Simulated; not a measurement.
Bi on the Si site in silicon

These are PBE, PAW (plane waves to 420 eV) values and carry that method's errors. Cell: 64 sites, 2×2×2; final energies on a 2×2×2 shifted mesh. Site at the start: the Si site. Finite-size correction: monopole term and site-potential alignment. Dielectric constants: PBE linear response of the host. Host gap at this level: 0.61 eV. Finite-size and sampling errors can reach tenths of an eV here. Levels are measured in PBE's own, too narrow, gap. Spin–orbit coupling is left out, which matters for these heavy elements. Each state is the lowest found from its start.

Formation energies E_f are given with the Fermi level at the valence-band maximum. Chemical conditions: host crystal and elements as references (Δμ(Si) = 0.00 eV, Δμ(Bi) = 0.00 eV; Bi taken from its element, since no compound that bounds it was computed at this level; only phases computed here count, gases as isolated molecules at 0 K). Reference phases: Bi: rhombohedral Bi, Si: silicon.

```tsv
charge	moment (μB)	point group	largest move off a lattice site (Å)	image correction with alignment (eV)	E_f, host crystal and elements as references (eV)
+1	not spin-polarised	Td	0.26	0.34	1.19
0*	0.9	Td	0.28	–	–
−1*	not spin-polarised	Td	0.31	–	–
```

* At this level the carrier isn't localised at the defect: at charge 0 electrons occupy the conduction band; at charge −1 electrons occupy the conduction band. Such a state is shallow or no state of the defect, and this cell gives it no level.

Point groups are those of the whole cell at tolerances of 0.03 and 0.1 Å ("near" where only the looser one holds); none is given for unsettled states.

All states together cost around 40 core-minutes (rough).
